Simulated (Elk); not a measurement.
# Short convergence ladders for LaS (Fm-3m, 2 atoms in the cell)

```
LaS
1.0
    0.00000     2.95043     2.95043
    2.95043     0.00000     2.95043
    2.95043     2.95043     0.00000
La S
1 1
Cartesian
  0.00000   0.00000   0.00000
  2.95043   2.95043   2.95043
```

Base method: Elk 10.2.4 with PBEsol, all-electron FP-LAPW, Elk's shipped species files, APW+lo basis with extra local orbitals.

Base settings: xctype = 22; rgkmax = 8; stype = 3; swidth = 0.00367493 Ha; ngridk = 4 4 4; gmaxvr = 14 1/bohr; nxlo = 2; lorbcnd = true; lmaxi = 2.

**The density cutoff**

The mesh stays at the base's, so the ladder's end is converged at best in this setting alone.

Only quantities that move along the ladder and can be compared are tabulated.

| gmaxvr | free energy less the last step's (meV/atom) |
|---|---|
| 7.2 1/bohr | -1.57 |
| 7.8 1/bohr | -1.44 |
| 9.1 1/bohr | -0.71 |
| 10.1 1/bohr | -0.44 |
| 11.1 1/bohr | -0.29 |
| 12.8 1/bohr | -0.13 |
| 14 1/bohr | 0.00 |

State of the free energy at the end of the ladder: still drifting one way, by 0.29 meV/atom over the last two steps, so the last step is no safe reference.

**The setting lmaxapw**

The mesh stays at the base's, so the ladder's end is converged at best in this setting alone.

Only quantities that move along the ladder and can be compared are tabulated.

| lmaxapw | free energy less the last step's (meV/atom) |
|---|---|
| 6 | -8.99 |
| 7 | -2.59 |
| 9 | -0.38 |
| 10 | -0.10 |
| 12 | 0.00 |
| 14 | 0.00 |

Coarsest lmaxapw that holds the free energy within 0.5 meV/atom of the last step, with all finer ones: 9; the step before is off by 2.6 meV/atom.

On the base run: the starting cell comes from a database of computed structures (which also holds hypothetical and non-ambient phases and stackings), without a prior relaxation at this level. Its lattice was rescaled by up to half a per cent. Values depend on the basis (sphere radii, cutoffs, local orbitals), which need not be converged. Without a gap this mesh is coarse (it stands for a supercell whose shortest vector is 17 Å).

Left out of this page: 3 runs of the series failed or unconverged.
